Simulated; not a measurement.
The parent structure is black phosphorus (space group Cmce, No. 64; layered, stacked along the Cartesian y axis; relaxed with 0.1 eV smearing).

```yaml
crystal:
  lattice:
    - [1.67535, -4.94397, 0.00000]
    - [1.67535, 4.94397, 0.00000]
    - [0.00000, 0.00000, 3.81950]
  atoms:
    - { symbol: P, position: [0.88865, 0.11135, 0.05634] }
    - { symbol: P, position: [0.11135, 0.88865, 0.94366] }
    - { symbol: P, position: [0.38865, 0.61135, 0.44366] }
    - { symbol: P, position: [0.61135, 0.38865, 0.55634] }
```

Cartesian axes are those of the cell as printed.

All numbers come from Kohn–Sham DFT with the PBEsol-D3(BJ) functional, run with PAW and 420 eV plane waves, no spin-orbit coupling. This level overbinds black phosphorus: the relaxed cell is much too short along z and along the stacking axis, and it is metallic, whereas the real material is a semiconductor at ambient pressure. The response below is that of this collapsed cell.

Before the change:

| Property | Value |
|---|---|
| Pressure | 0.0 GPa |
| Shortest interatomic distance | 2.235 Å |

The change: compressive biaxial strain of 4.94 % in the plane normal to [001], as in epitaxy on a mismatched substrate; the out-of-plane cell vector and the atoms relax.

Task: How does this affect the out-of-plane strain, pressure and shortest interatomic distance?

Result: The out-of-plane strain is +5.99 %; the pressure (mean of the normal stresses, compression positive) goes from zero to 4.3 GPa; the shortest interatomic distance shrinks by 0.028 Å, from 2.235 Å to 2.207 Å.

Stability against distortions was not tested.
